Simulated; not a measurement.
## Thickness series in PbI2

Take PbI₂ in the CdI2 type structure (space group P-3m1, No. 164; a = 4.5603 Å, c = 7.0557 Å) as the base.

Free-standing slabs (3 atom(s) a layer) normal to the stacking axis with 15 Å of vacuum; in-plane cell relaxed.

Level of theory: r2SCAN+rVV10, PAW, 500 eV (without spin-orbit coupling), earlier PAW set.

Notes on the quantities. electron mass: in plane; excess energy per area of both faces: slab less bulk energy over the cell's area: twice a surface energy.

```tsv
change	electron mass	band gap	excess energy per area of both faces	gap character
base	–	2.59 eV	–	–
1 layer	0.27 mₑ (at Γ)	2.96 eV	0.18 J/m²	indirect, K–Γ (67 % along) → Γ
2 layers	0.26 mₑ (at Γ)	2.82 eV	0.19 J/m²	indirect, K–Γ (83 % along) → Γ
4 layers	0.25 mₑ (at Γ)	2.67 eV	0.19 J/m²	direct at Γ
```

The excess energy carries the mismatch between the slab's and the bulk's meshes. Spin-orbit coupling, missing from the scalar runs, can matter with I and Pb. Effective masses come from finite differences of ±0.01 Å⁻¹. No phonon test of stability was made.
